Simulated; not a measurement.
A run: WC with a change (biaxial strain +0.18 %, plane normal [001], relaxed out of plane); r2SCAN (PAW, no SOC).

Input:

Input:
```yaml
crystal:
  lattice:
    - [2.9179207458, 0, 0]
    - [1.4589603729, 2.5269934921, 0]
    - [0, 0, 2.8328058026]
  atoms:
    - { symbol: W, position: [0, 0, 0] }
    - { symbol: C, position: [0.6666666667, 0.6666666667, 0.5] }
basis: { ecutwfc: 500, ecutrho_ratio: 4, xc_grid: 4, fft_grid_basis: typed }
kpoints: { mp_grid: { grid: [23, 23, 20] } }
hamiltonian:
  xc: r2scan
  dispersion: none
  pseudopotentials: { kind: paw }
scf: { occupations: { method: fermi_dirac, width: 0.1 } }
relax: { f_tol: 0.005, max_steps: 50, cell: { stress_tol: 0.01, fix: [a, b, gamma] } }
output: { forces: true, stress: true }
checkpoint: { write: state.ck, write_every: 1000 }
```

Output (explanatory and most iteration lines left out):

```
Relaxation: its limit of steps is 50 (relax.max_steps)
Pseudopotential: W, paw, valence charge 14
Pseudopotential: C, paw, valence charge 4
Crystal: 2 atoms, lattice volume = 20.888 Å³
Basis set: ecut = 500 eV, 539 PW (Γ), exchange–correlation on 96×96×96 points (64 copies of the dense FFT grid, shifted against one another)
Bands: 13, of which v1, the nominal top of the filled ones, is band 9 counted from 1 (8 counted from 0)
Symmetry: 12 space group operations
Space group: P-6m2 (ITA 187), of the structure as read, at distance tolerance 2.8e-5 Å
k-points: 616 of 10580 (time reversal used)
Functional: x = r2scan, c = r2scan; τ floored in thin density (d = 2e-4 eV/Å³)
SCF iter   1: F=—  HF=-10649.251784 eV  |F-HF|=—  |Δ(HF+E_count)|=         —  Δρ=1.05e-2  dr2=9.00e-3  dr2_τ=1.80e-1  ethr=1.77e-3  ⟨swp⟩=5.8  Hψ=43744  notcnv=0
SCF iter   2: F=—  HF=-10649.323363 eV  |F-HF|=—  |Δ(HF+E_count)|=   7.16e-2  Δρ=6.59e-3  dr2=3.38e-3  dr2_τ=5.76e-4  ethr=5.00e-5  ⟨swp⟩=2.0  Hψ=18483  notcnv=0
SCF 1 converged in 6 iterations: F = -10649.327058 eV  dr2 = 1.93e-8
relax step   1: F+E_penalty+E_count = -10649.32705770 eV  Δ(F+E_penalty+E_count) = +0.000e0 eV  max|allowed force component| = 2.313e-17 eV/Å  Δτ_max = 0.0000 Å  P = -0.967 GPa  Ω = 20.888 Å³  fix = [a, b, gamma]  reactions: a -1.586, b -1.586 GPa  (6 SCF iters, dr2 threshold 1.00e-7 eV, accepted)
[... steps on the carried basis left out ...]
relax step   3: F+E_penalty+E_count = -10649.32705964 eV  Δ(F+E_penalty+E_count) = -6.698e-6 eV  max|allowed force component| = 1.573e-16 eV/Å  Δτ_max = 0.0000 Å  P = -1.089 GPa  Ω = 20.894 Å³  energy of the carried Pulay correction = -2.981e-6 eV  fix = [a, b, gamma]  reactions: a -1.633, b -1.633 GPa  (2 SCF iters, dr2 threshold 1.51e-7 eV, accepted)
Crystal: 2 atoms, lattice volume = 20.894 Å³
SCF iter   1: F=—  HF=-10649.327063 eV  |F-HF|=—  |Δ(HF+E_count)|=         —  Δρ=9.19e-6  dr2=1.58e-8  dr2_τ=7.34e-9  ethr=9.55e-8  ⟨swp⟩=4.1  Hψ=66106  notcnv=0
SCF iter   2: F=—  HF=-10649.327063 eV  |F-HF|=—  |Δ(HF+E_count)|=   4.77e-8  Δρ=3.83e-6  dr2=2.38e-9  dr2_τ=5.00e-10  ethr=8.78e-11  ⟨swp⟩=3.0  Hψ=15294  notcnv=0
SCF 4 converged in 6 iterations: F = -10649.327063 eV  dr2 = 6.82e-14
SCF converged after 6 iterations
Free energy (F): -10649.327063 eV
Internal energy: -10649.318063 eV  (E = F + TS)
E sigma→0 (E₀):  -10649.322563 eV
Entropy (-TS):   -0.008999 eV (-4.500 meV/atom)
Fermi energy:    20.330079 eV
--- Forces (eV/Å), atoms counted from 1 ---
  atom   1  W      0.00000000     0.00000000     0.00000000
  atom   2  C      0.00000000     0.00000000     0.00000000
--- Stress (GPa, compression-positive) ---
       -1.633461       0.000000       0.000000
        0.000000      -1.633461       0.000000
        0.000000       0.000000       0.000328
  P = ⅓ Tr σ = -1.0889 GPa (-10.889 kbar)
--- Relaxed structure (3 steps of the walk, 3 accepted, 1 SCFs on fresh bases) ---
  cell:  # Å, volume = 20.8936 Å³
    - [2.917920745804367, 6.951785371787105e-99, 0.0]
    - [1.4589603729021836, 2.5269934920962176, 0.0]
    - [0.0, 0.0, 2.833585662591381]
  atoms:
    - { symbol: W, position: [-1.8503717079240065e-17, -1.850371707924006e-17, 0.0] }
    - { symbol: C, position: [0.6666666666666669, 0.6666666666666667, 0.5] }
```

Stability against distortions was not tested. The final runs are not spin-polarised. The cell was made from WC (space group P-6m2, No. 187) by this change: biaxial strain +0.18 %, plane normal [001], relaxed out of plane.
